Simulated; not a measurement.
A user runs the unnamed code on a (001) slab of Re (cut from a parent of space group no. 194; 6 atoms in the cell) and asks whether the run is sound. The aim is a self-consistent single point with DFT, PBE, plane waves, PAW files.

Cell that was meant: a = 2.7792 Å, b = 2.7792 Å, c = 25.1839 Å, α = 90.00°, β = 90.00°, γ = 120.00°.

Part of the input:

Unnamed-code input:
```yaml
    - [-1.389583, 2.406829, 0.000000]
    - [0.000000, 0.000000, 25.183900]
  atoms:
    - { symbol: Re, position: [-0.000001, 1.604553, 6.999991] }
    - { symbol: Re, position: [1.389585, 0.802276, 9.236699] }
    - { symbol: Re, position: [-0.000001, 1.604553, 11.473508] }
    - { symbol: Re, position: [1.389585, 0.802276, 13.710291] }
    - { symbol: Re, position: [-0.000001, 1.604553, 15.947100] }
    - { symbol: Re, position: [1.389585, 0.802276, 18.183909] }
kpoints:
  mp_grid:
    grid: [14, 14, 1]
```

Output (repeated stretches shortened):

```
WARN basis.ecutwfc = 420 eV, the default
WARN dft: RAYON_NUM_THREADS=1 ignored (pool sized by the plan → 1); use --threads N
   [... lines left out ...]
Bands: 54, of which v1, the nominal top of the filled ones, is band 45 counted from 1 (44 counted from 0)
Symmetry: 1 space group operations
Space group: P1 (ITA 1), of the structure as read, at distance tolerance 5.5e-5 Å
k-points: 100 of 196 (time reversal used)
Initial density: superposition of atomic densities (neutral atoms: chi_scale 0, normalization atom)
Initial wavefunctions: pseudopotential atomic-orbital guess
Eigensolver: davidson
Functional: x = pbe(κ = 0.804, μ = 0.2195149727645171), c = pbe(β = 0.06672455060314922)
SCF iter   1: F=—  HF=-65093.845363 eV  |F-HF|=—  |Δ(HF+E_count)|=         —  Δρ=1.23e-1  dr2=4.75e2  ethr=3.10e-3  ⟨swp⟩=7.3  Hψ=27672  notcnv=0
all-band conjugate gradients solve this SCF's bands
preconditioner: auto → LDOS
SCF iter   2: F=—  HF=-65091.970634 eV  |F-HF|=—  |Δ(HF+E_count)|=    1.87e0  Δρ=1.17e-1  dr2=2.08e2  ethr=3.10e-3  ⟨swp⟩=4.3  Hψ=16107  notcnv=0  defer=174
   [... lines left out ...]
SCF iter   9: F=—  HF=-65081.450652 eV  |F-HF|=—  |Δ(HF+E_count)|=   1.23e-6  Δρ=2.20e-5  dr2=6.64e-6  ethr=2.14e-7  ⟨swp⟩=1.0  Hψ=5337  notcnv=0  defer=48
SCF iter  10: F=—  HF=-65081.450698 eV  |F-HF|=—  |Δ(HF+E_count)|=   4.55e-5  Δρ=8.70e-6  dr2=1.91e-7  ethr=7.37e-9  ⟨swp⟩=2.0  Hψ=8603  notcnv=0  defer=48
SCF iter  11: F=-65081.450698 eV  HF=-65081.450698 eV  |F-HF|=3.73e-8  |Δ(HF+E_count)|=   2.10e-9  Δρ=4.95e-6  dr2=4.57e-8  ethr=1.11e-10  ⟨swp⟩=12.1  Hψ=27620  notcnv=0
SCF 1 converged in 11 iterations: F = -65081.450698 eV  dr2 = 4.57e-8
Free energy (F): -65081.450698 eV
Internal energy: -65081.137677 eV  (E = F + TS)
E sigma→0 (E₀):  -65081.294187 eV
Entropy (-TS):   -0.313021 eV (-52.170 meV/atom)
Fermi energy:    10.446356 eV
--- Forces (eV/Å), atoms counted from 1 ---
  atom   1  Re     0.00063925     0.00037375   304.18130112
  atom   2  Re     0.00106402     0.00062282   307.85749286
  atom   3  Re    -0.00001363    -0.00000786    -0.00134517
  atom   4  Re     0.00001353     0.00000825     0.00135980
  atom   5  Re    -0.00105708    -0.00061898  -304.13682005
  atom   6  Re    -0.00064643    -0.00037790  -307.90224504
--- Stress (GPa, compression-positive) ---
       17.036934      -0.001382       0.003096
       -0.001382      17.038425       0.001817
        0.003096       0.001817     774.158798
  P = ⅓ Tr σ = 269.4114 GPa (2694.114 kbar)
  The stress holds the Pulay correction. Without it, at fixed plane waves, as pw.x and ABINIT print it: P = 269.0067 GPa
```

Q: Is this run sound? If not, what is wrong?

A: The run is not sound. The fault is fractional and Cartesian coordinates mixed up. Numbers meant as fractions of the cell vectors were read as lengths, or the reverse, so the atoms sit in the wrong places. To fix it, make label and numbers agree, by changing either. The run converged in 11 iterations without an error; against the sound input the free energy goes up by 22.0 eV/atom and the largest force goes from 1.310 to 307.9 eV/Å.

The sound input it was made from differs as follows (other fixes are possible):
```diff
-    - { symbol: Re, position: [-0.000001, 1.604553, 6.999991] }
-    - { symbol: Re, position: [1.389585, 0.802276, 9.236699] }
-    - { symbol: Re, position: [-0.000001, 1.604553, 11.473508] }
-    - { symbol: Re, position: [1.389585, 0.802276, 13.710291] }
-    - { symbol: Re, position: [-0.000001, 1.604553, 15.947100] }
-    - { symbol: Re, position: [1.389585, 0.802276, 18.183909] }
+    - { symbol: Re, position: [0.333333, 0.666667, 0.277955] }
+    - { symbol: Re, position: [0.666667, 0.333333, 0.366770] }
+    - { symbol: Re, position: [0.333333, 0.666667, 0.455589] }
+    - { symbol: Re, position: [0.666667, 0.333333, 0.544407] }
+    - { symbol: Re, position: [0.333333, 0.666667, 0.633226] }
+    - { symbol: Re, position: [0.666667, 0.333333, 0.722045] }
```

With that input, the run converged in 10 iterations: free energy E − TS (on the zero of these files) -65213.4775 eV; Fermi level (on the code's own zero) 10.33 eV; pressure averaged over the cell with its vacuum -4.69 GPa; largest force (vector length) 1.310 eV/Å (DFT, PBE, plane waves, PAW files).

On the sound input: the starting cell comes from a database of computed structures (which also holds hypothetical and non-ambient phases and stackings), without a prior relaxation at this level. The slab is cut from that crystal, and its faces are unrelaxed. Its lattice was rescaled in the plane by a random factor within 2.5 % of one. Spin-orbit coupling is off. Spin polarisation is off. Forces in this geometry exceed 1 eV/Å.
